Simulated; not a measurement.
**K, pressure series**

The reference is K in the bcc (W type) structure (space group Im-3m, No. 229; a = 5.344 Å).

Cell and atoms are relaxed at each pressure.

Calculations: DFT with r2SCAN, PAW potentials and a 500 eV plane-wave cutoff, no spin-orbit coupling.

Notes on the quantities. enthalpy: H = E + PV relative to the base's energy.

```csv
variant,density,enthalpy
base,0.85 g/cm³,–
pressure 0.3 GPa,0.91 g/cm³,+0.14 eV/atom
pressure 0.7 GPa,0.99 g/cm³,+0.31 eV/atom
pressure 1.5 GPa,1.11 g/cm³,+0.62 eV/atom
pressure 3 GPa,1.28 g/cm³,+1.12 eV/atom
pressure 5 GPa,1.45 g/cm³,+1.72 eV/atom
pressure 7.5 GPa,…,+2.37 eV/atom
pressure 10 GPa,…,+2.97 eV/atom
```

Task: Complete the table.

Result: 
- pressure 7.5 GPa, density: 1.63 g/cm³
- pressure 10 GPa, density: 1.79 g/cm³

Load acts through the strain it causes; cell and atoms are relaxed under it. No phonon test of stability was made. Competing high-pressure phases were not computed.
